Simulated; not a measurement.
# Element substitutions in TaS2

The reference is TaS2 in the CdI2 type structure (space group P-3m1, No. 164; a = 3.2747 Å, c = 5.5877 Å; layered, stacked along the Cartesian z axis).

Each row replaces one element on all its sites; cell and atoms are relaxed.

The values are results of PBEsol-D3(BJ), no SOC, not measurements.

Candidates:
(a) S → O
(b) S → Se
(c) S → Rh

Before the change:

```
Property               Value
-------------------  -------
Lattice parameter a  3.275 Å
```

**Question.** Order them by lattice parameter a, lowest first.

**Answer.** (c) S → Rh (2.753 Å), (a) S → O (2.997 Å), (b) S → Se (3.380 Å)

Stability against distortions was not tested. As relaxed here, TaO2 and TaRh2 are hypothetical phases, not in the database extracts checked. For TaSe2 in this form, whether it has been made was not checked. No Hubbard U is applied, and correlation can decide whether such a compound is a metal. The final runs are not spin-polarised. An odd electron count without spin: TaO2, TaS2, TaSe2 and TaRh2. TaRh2 changed shape or symmetry markedly on relaxing and may have left the parent's structure type.
